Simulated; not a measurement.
A structure of (La,Y)B6 alloy cell LaY3B24 (CaB6 type start) off equilibrium:

```yaml
crystal:
  lattice:
    - [4.10965, 4.10965, 4.10965]
    - [-4.10965, 4.10965, -4.10965]
    - [-4.10965, 4.10965, 4.10965]
  atoms:
    - { symbol: Y, position: [0.00000, 0.50000, 0.50000] }
    - { symbol: Y, position: [0.00000, 0.00000, 0.00000] }
    - { symbol: La, position: [0.50000, 0.50000, 0.00000] }
    - { symbol: Y, position: [0.50000, 0.00000, 0.50000] }
    - { symbol: B, position: [0.65097, 0.50000, 0.35018] }
    - { symbol: B, position: [0.65097, 0.00116, 0.84903] }
    - { symbol: B, position: [0.14982, 0.50000, 0.84903] }
    - { symbol: B, position: [0.14981, 0.99884, 0.35018] }
    - { symbol: B, position: [0.34903, 0.50000, 0.64982] }
    - { symbol: B, position: [0.34903, 0.99884, 0.15097] }
    - { symbol: B, position: [0.85019, 0.50000, 0.15097] }
    - { symbol: B, position: [0.85019, 0.00116, 0.64982] }
    - { symbol: B, position: [0.65097, 0.65097, 0.49884] }
    - { symbol: B, position: [0.65097, 0.14982, 0.00000] }
    - { symbol: B, position: [0.14982, 0.65097, 0.00000] }
    - { symbol: B, position: [0.14982, 0.14982, 0.50116] }
    - { symbol: B, position: [0.34903, 0.34903, 0.50116] }
    - { symbol: B, position: [0.34903, 0.85018, 0.00000] }
    - { symbol: B, position: [0.85018, 0.34903, 0.00000] }
    - { symbol: B, position: [0.85019, 0.85019, 0.49884] }
    - { symbol: B, position: [0.50000, 0.34903, 0.64982] }
    - { symbol: B, position: [0.50000, 0.85019, 0.15097] }
    - { symbol: B, position: [0.99884, 0.34903, 0.15097] }
    - { symbol: B, position: [0.00116, 0.85019, 0.64982] }
    - { symbol: B, position: [0.50000, 0.65097, 0.35018] }
    - { symbol: B, position: [0.50000, 0.14982, 0.84903] }
    - { symbol: B, position: [0.00116, 0.65097, 0.84903] }
    - { symbol: B, position: [0.99884, 0.14981, 0.35018] }
```

Level of theory: PBE (plane waves to 420 eV, PAW). No spin–orbit coupling. Its k-point mesh 5×5×5, Fermi–Dirac width 0.05 eV.

Q: What forces act on the atoms (eV/Å, in the order given), and what is the pressure?

A: 
```
atom      Fx      Fy      Fz
----  ------  ------  ------
Y1     0.000   0.000   0.000
Y2     0.000   0.000   0.000
La3    0.000   0.000   0.000
Y4     0.000   0.000   0.000
B5     0.020  -0.087  -0.087
B6     0.020  -0.087   0.087
B7     0.020   0.087   0.087
B8     0.020   0.087  -0.087
B9    -0.020   0.087   0.087
B10   -0.020   0.087  -0.087
B11   -0.020  -0.087  -0.087
B12   -0.020  -0.087   0.087
B13   -0.087   0.020   0.087
B14   -0.087   0.020  -0.087
B15    0.087   0.020   0.087
B16    0.087   0.020  -0.087
B17    0.087  -0.020  -0.087
B18    0.087  -0.020   0.087
B19   -0.087  -0.020  -0.087
B20   -0.087  -0.020   0.087
B21   -0.087   0.087   0.020
B22    0.087  -0.087   0.020
B23    0.087   0.087   0.020
B24   -0.087  -0.087   0.020
B25    0.087  -0.087  -0.020
B26   -0.087   0.087  -0.020
B27   -0.087  -0.087  -0.020
B28    0.087   0.087  -0.020
```

Pressure: 0.46 GPa.
